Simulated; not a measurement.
GaP under load (space group I-4m2), the program with PBE with spin-orbit coupling, rigid bands. Condition of this run: biaxial stress in (001) of 1.4 GPa (compression positive) (the target of the relaxation). Band gap 1.45 eV, N_c = 2.63e19 cm⁻³ and N_v = 1.15e19 cm⁻³ at 300 K, conductivity masses along y (a = (0.00, 2.69, 2.74) Å; b = (2.69, 0.00, 2.74) Å; c = (2.69, 2.69, 0.00) Å) of 0.417 mₑ (electrons) and 0.404 mₑ (holes). Take k_BT = 0.02585 eV.

**Question.** What thermal injection velocity √(2k_BT/πm) limits a ballistic channel along the direction named?

**Answer.** 8.33e6 cm/s for electrons and 8.46e6 cm/s for holes, a ratio of √(m_h/m_e) = 0.984, for dilute carriers.

**Question.** Find the intrinsic carrier density and the intrinsic Fermi level.

**Answer.** n_i = √(N_c N_v) exp(−E_g/2k_BT) = 1.74e19 × exp(−28.04) = 1.2e7 cm⁻³. The level lies (k_BT/2) ln(N_v/N_c) = -11 meV from mid-gap (positive towards the conduction band). Each 0.1 eV added to the gap lowers n_i by a factor of 6.9.

**Question.** A film of it is 5 nm thick, with its normal along the direction named. Estimate the confinement energies in an infinite well.

**Answer.** ħ²π²/(2m t²) = 0.376 eV·nm²/(m/mₑ × t²) gives 36.1 meV for electrons and 37.2 meV for holes, so the gap would widen to about 1.52 eV. Finite barriers and nonparabolic bands lower this, and with several valleys or bands the heaviest mass along the normal sets the lowest level, not this average.

Rigid bands with the computed gap; masses take one relaxation time for all states. Geometry: cell and atoms relaxed with PBEsol.
